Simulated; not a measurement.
Consider a 40-atom cell of (Ga,In)2O3 started in the corundum structure, site fractions Ga 0.875, In 0.125, short-range order -0.14 in the first shell of the mixed sites (0 is random, a negative value favours unlike neighbours), space group C2 at the end. Its start:

```yaml
crystal:
  lattice:
    - [-0.00099, -5.92865, -4.58765]
    - [-5.13224, 2.96310, -4.58717]
    - [5.13387, 2.96518, -4.58765]
  atoms:
    - { symbol: Ga, position: [0.36048, 0.35737, 0.85209] }
    - { symbol: Ga, position: [0.35608, 0.84900, 0.35868] }
    - { symbol: Ga, position: [0.84939, 0.36201, 0.36044] }
    - { symbol: Ga, position: [0.85971, 0.85775, 0.85621] }
    - { symbol: Ga, position: [0.63992, 0.64946, 0.14518] }
    - { symbol: Ga, position: [0.64201, 0.13972, 0.64036] }
    - { symbol: Ga, position: [0.14817, 0.64591, 0.64170] }
    - { symbol: In, position: [0.14008, 0.13630, 0.14349] }
    - { symbol: Ga, position: [0.14791, 0.14263, 0.63952] }
    - { symbol: Ga, position: [0.14379, 0.64225, 0.14029] }
    - { symbol: Ga, position: [0.63956, 0.13799, 0.15061] }
    - { symbol: Ga, position: [0.64132, 0.65100, 0.64392] }
    - { symbol: Ga, position: [0.85482, 0.85054, 0.36008] }
    - { symbol: In, position: [0.85651, 0.36370, 0.85992] }
    - { symbol: Ga, position: [0.35830, 0.85409, 0.85183] }
    - { symbol: Ga, position: [0.35964, 0.36028, 0.35799] }
    - { symbol: O, position: [0.74626, 0.90308, 0.59790] }
    - { symbol: O, position: [0.74363, 0.40748, 0.11960] }
    - { symbol: O, position: [0.25805, 0.88027, 0.09445] }
    - { symbol: O, position: [0.24901, 0.40409, 0.59180] }
    - { symbol: O, position: [0.25897, 0.09441, 0.40785] }
    - { symbol: O, position: [0.24809, 0.59418, 0.89819] }
    - { symbol: O, position: [0.74727, 0.09122, 0.90645] }
    - { symbol: O, position: [0.75048, 0.60418, 0.40798] }
    - { symbol: O, position: [0.88040, 0.09252, 0.25637] }
    - { symbol: O, position: [0.90555, 0.61973, 0.74195] }
    - { symbol: O, position: [0.40820, 0.09591, 0.75099] }
    - { symbol: O, position: [0.40210, 0.59692, 0.25374] }
    - { symbol: O, position: [0.10181, 0.90582, 0.75191] }
    - { symbol: O, position: [0.09355, 0.40878, 0.25273] }
    - { symbol: O, position: [0.59202, 0.89582, 0.24952] }
    - { symbol: O, position: [0.59215, 0.40559, 0.74103] }
    - { symbol: O, position: [0.10025, 0.75618, 0.40169] }
    - { symbol: O, position: [0.11847, 0.25000, 0.88153] }
    - { symbol: O, position: [0.59831, 0.74382, 0.89975] }
    - { symbol: O, position: [0.59437, 0.25000, 0.40563] }
    - { symbol: O, position: [0.90167, 0.24408, 0.58955] }
    - { symbol: O, position: [0.90117, 0.75000, 0.09883] }
    - { symbol: O, position: [0.41045, 0.25592, 0.09833] }
    - { symbol: O, position: [0.40005, 0.75000, 0.59995] }
```

The mixing enthalpy is taken against the end members in the corundum type (which need not be the stable form of Ga2O3 and In2O3), relaxed in the same cell and mesh.

Values marked by level come from PBE (plane waves to 420 eV, PAW); PBE with spin-orbit coupling (plane waves to 420 eV, PAW). Geometries and values that name no level are of the first. Values not marked SOC have no spin–orbit coupling; PBE gaps are too small against experiment. Its k-point mesh 3×3×3, Fermi–Dirac width 0.01 eV.

```
end member  weight  volume per atom (Å³)
----------  ------  --------------------
Ga2O3        0.875                 10.06
In2O3        0.125                 13.24
```

Task: Predict the alloy's volume, bond lengths, mixing enthalpy and gap.

Result: The volume per atom is 10.46 Å³. The Ga–O bonds comes out as 2.041 Å on average, from 1.933 to 2.195 (84) and the In–O bonds comes out as 2.167 Å on average, from 2.094 to 2.257 (12). The mixing enthalpy per site of the mixed sublattice is 50 meV and the departure of the mean lattice parameter from Vegard's line is under 0.15 %, inside the noise of the relaxations. The PBE gap over the mesh and listed points off it is 2.07 eV and the PBE+SOC gap over the mesh and listed points off it is 2.07 eV.
